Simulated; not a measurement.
A periodic model of liquid or glassy (it is in mid-quench) zirconia (Zr$_{30}$O$_{60}$): The frame is taken from the quench, at a set temperature of 2392 K (mean kinetic temperature of the ramp that ends there 2425 K), run with the CHGNet potential and a short-range wall. O atoms were pushed apart under 1.9 Å during the dynamics, to hinder bonds among them. The volume is set by the preparation, not predicted. It is a model cell: composition and starting density were chosen by hand, and all elements were melted together. The stretch lasted under a few ps.

```yaml
crystal:
  lattice:
    - [10.59108, 0.00000, 0.00000]
    - [0.00000, 10.59108, 0.00000]
    - [0.00000, 0.00000, 10.59108]
  atoms:
    - { symbol: Zr, position: [0.55763, 0.34612, 0.48625] }
    - { symbol: Zr, position: [0.33477, 0.09763, 0.68174] }
    - { symbol: Zr, position: [0.85879, 0.77720, 0.51036] }
    - { symbol: Zr, position: [0.87193, 0.39549, 0.52416] }
    - { symbol: Zr, position: [0.73325, 0.05858, 0.41750] }
    - { symbol: Zr, position: [0.16051, 0.65494, 0.60268] }
    - { symbol: Zr, position: [0.06715, 0.34468, 0.79927] }
    - { symbol: Zr, position: [0.23708, 0.26942, 0.09293] }
    - { symbol: Zr, position: [0.17434, 0.27827, 0.47403] }
    - { symbol: Zr, position: [0.36129, 0.49186, 0.26946] }
    - { symbol: Zr, position: [0.69922, 0.57212, 0.32032] }
    - { symbol: Zr, position: [0.40901, 0.06023, 0.31997] }
    - { symbol: Zr, position: [0.73986, 0.54363, 0.74684] }
    - { symbol: Zr, position: [0.21763, 0.60050, 0.93389] }
    - { symbol: Zr, position: [0.01726, 0.04869, 0.21123] }
    - { symbol: Zr, position: [0.57646, 0.81551, 0.25935] }
    - { symbol: Zr, position: [0.07045, 0.52495, 0.28941] }
    - { symbol: Zr, position: [0.50490, 0.75547, 0.52795] }
    - { symbol: Zr, position: [0.05916, 0.00686, 0.87074] }
    - { symbol: Zr, position: [0.50976, 0.69668, 0.92666] }
    - { symbol: Zr, position: [0.43143, 0.01566, 0.97174] }
    - { symbol: Zr, position: [0.75237, 0.04115, 0.06403] }
    - { symbol: Zr, position: [0.41825, 0.42763, 0.75706] }
    - { symbol: Zr, position: [0.74567, 0.87016, 0.78059] }
    - { symbol: Zr, position: [0.81585, 0.17731, 0.76667] }
    - { symbol: Zr, position: [0.12636, 0.96724, 0.48782] }
    - { symbol: Zr, position: [0.58044, 0.30270, 0.15066] }
    - { symbol: Zr, position: [0.20917, 0.85201, 0.12923] }
    - { symbol: Zr, position: [0.90482, 0.32607, 0.08124] }
    - { symbol: Zr, position: [0.86071, 0.73718, 0.04094] }
    - { symbol: O, position: [0.06045, 0.70585, 0.96456] }
    - { symbol: O, position: [0.89689, 0.52554, 0.64040] }
    - { symbol: O, position: [0.34931, 0.36678, 0.47114] }
    - { symbol: O, position: [0.50075, 0.91618, 0.41858] }
    - { symbol: O, position: [0.53714, 0.51337, 0.59815] }
    - { symbol: O, position: [0.32098, 0.70779, 0.54854] }
    - { symbol: O, position: [0.51589, 0.84492, 0.02973] }
    - { symbol: O, position: [0.47191, 0.01240, 0.79275] }
    - { symbol: O, position: [0.30885, 0.08131, 0.49485] }
    - { symbol: O, position: [0.15988, 0.54335, 0.46246] }
    - { symbol: O, position: [0.50976, 0.62980, 0.36832] }
    - { symbol: O, position: [0.22421, 0.91529, 0.33209] }
    - { symbol: O, position: [0.58491, 0.05495, 0.20322] }
    - { symbol: O, position: [0.57380, 0.15349, 0.41165] }
    - { symbol: O, position: [0.11010, 0.54872, 0.77174] }
    - { symbol: O, position: [0.73314, 0.80518, 0.36378] }
    - { symbol: O, position: [0.92916, 0.09908, 0.00271] }
    - { symbol: O, position: [0.95041, 0.50619, 0.12859] }
    - { symbol: O, position: [0.24183, 0.89884, 0.93948] }
    - { symbol: O, position: [0.72659, 0.22203, 0.04253] }
    - { symbol: O, position: [0.21220, 0.63002, 0.25104] }
    - { symbol: O, position: [0.61230, 0.65229, 0.15328] }
    - { symbol: O, position: [0.53351, 0.41332, 0.31363] }
    - { symbol: O, position: [0.76664, 0.18814, 0.53854] }
    - { symbol: O, position: [0.20697, 0.36870, 0.26207] }
    - { symbol: O, position: [0.38997, 0.23846, 0.24181] }
    - { symbol: O, position: [0.88521, 0.57969, 0.38965] }
    - { symbol: O, position: [0.36918, 0.59998, 0.83032] }
    - { symbol: O, position: [0.06312, 0.76408, 0.49977] }
    - { symbol: O, position: [0.69470, 0.06698, 0.81803] }
    - { symbol: O, position: [0.00537, 0.36375, 0.41077] }
    - { symbol: O, position: [0.70557, 0.68928, 0.62197] }
    - { symbol: O, position: [0.93202, 0.92344, 0.40377] }
    - { symbol: O, position: [0.72226, 0.93470, 0.56110] }
    - { symbol: O, position: [0.93589, 0.04676, 0.71253] }
    - { symbol: O, position: [0.73268, 0.34994, 0.74167] }
    - { symbol: O, position: [0.71042, 0.42661, 0.42912] }
    - { symbol: O, position: [0.88563, 0.34348, 0.89566] }
    - { symbol: O, position: [0.71190, 0.71390, 0.91158] }
    - { symbol: O, position: [0.27347, 0.31826, 0.69900] }
    - { symbol: O, position: [0.19431, 0.08497, 0.10900] }
    - { symbol: O, position: [0.19252, 0.94011, 0.70629] }
    - { symbol: O, position: [0.14997, 0.16087, 0.80941] }
    - { symbol: O, position: [0.05713, 0.11432, 0.41427] }
    - { symbol: O, position: [0.03506, 0.25625, 0.17924] }
    - { symbol: O, position: [0.42250, 0.41522, 0.11234] }
    - { symbol: O, position: [0.00948, 0.88067, 0.13285] }
    - { symbol: O, position: [0.30176, 0.69366, 0.05106] }
    - { symbol: O, position: [0.82399, 0.07624, 0.23390] }
    - { symbol: O, position: [0.47659, 0.25196, 0.62962] }
    - { symbol: O, position: [0.73184, 0.40836, 0.17552] }
    - { symbol: O, position: [0.56607, 0.48845, 0.86344] }
    - { symbol: O, position: [0.88695, 0.88165, 0.93067] }
    - { symbol: O, position: [0.04214, 0.29107, 0.62120] }
    - { symbol: O, position: [0.16465, 0.40139, 0.96767] }
    - { symbol: O, position: [0.35938, 0.91763, 0.20954] }
    - { symbol: O, position: [0.42921, 0.20571, 0.96546] }
    - { symbol: O, position: [0.51967, 0.77362, 0.73130] }
    - { symbol: O, position: [0.89421, 0.76582, 0.70593] }
    - { symbol: O, position: [0.77193, 0.83454, 0.15738] }
```

The numbers are results of PBE, scalar-relativistic without spin-orbit coupling (plane waves to 420 eV, PAW), not measurements. Sampling: the zone centre alone; Fermi-Dirac width 0.1 eV; no spin polarisation.

**Question.** What static pressure (without the ions' kinetic part) does the frame have on this sampling and cutoff?

**Answer.** -0.11 GPa

**Question.** Which atoms bear the largest forces, and how large is the r.m.s. force component?

**Answer.** O86 (7.26 eV/Å along [0.80, -0.04, -0.59]), Zr14 (7.09 eV/Å along [-0.96, -0.27, -0.02]), Zr1 (6.21 eV/Å along [-0.68, -0.44, 0.58]), O42 (5.91 eV/Å along [-0.84, 0.21, 0.50]), Zr18 (4.86 eV/Å along [-0.04, -0.44, 0.90]), Zr26 (4.86 eV/Å along [-0.08, -0.99, 0.11]), O78 (4.77 eV/Å along [0.82, 0.36, 0.45]), Zr23 (4.74 eV/Å along [0.71, -0.17, -0.69]). The r.m.s. component is 1.71 eV/Å.
